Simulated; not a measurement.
## Stackings of Hf-slab on hBN

Shifts are of the upper layer in fractions of its own cell; each row is held in its registry by symmetry or ends near it. The vacuum step is the top level less the bottom one. Sheets (the planes next to the gap being B/N below and Hf above; layers strained to one cell). The lattices aren't aligned: each row is twisted by 10.89°, one way or the other, from the parallel or antiparallel setting named. The two antiparallel rows are mirror images of each other, and so are the two parallel ones, so their equal values don't show that a shift costs nothing. The hBN sheet ends buckled, and the spacing is the height from its highest atom to the lowest Hf atom, so the mean planes lie further apart.

All values below come from PBE+D3(BJ) (plane waves to 420 eV, PAW). No spin–orbit coupling. A dipole correction is on.

```
registry and contact                                  space group  spacing (Å)  energy over the lowest (meV/Å²)  vacuum step (eV)
----------------------------------------------------  -----------  -----------  -------------------------------  ----------------
antiparallel, shifted by (1/3,2/3), started at 2.1 Å           P3         1.79                              1.1             +0.88
antiparallel, shifted by (2/3,1/3), started at 2.1 Å           P3         1.79                              1.1             +0.88
parallel, no shift, started at 2.1 Å                           P3         1.75                              0.0             +1.10
parallel, shifted by (2/3,1/3), started at 2.1 Å               P3         1.75                              0.0             +1.10
```
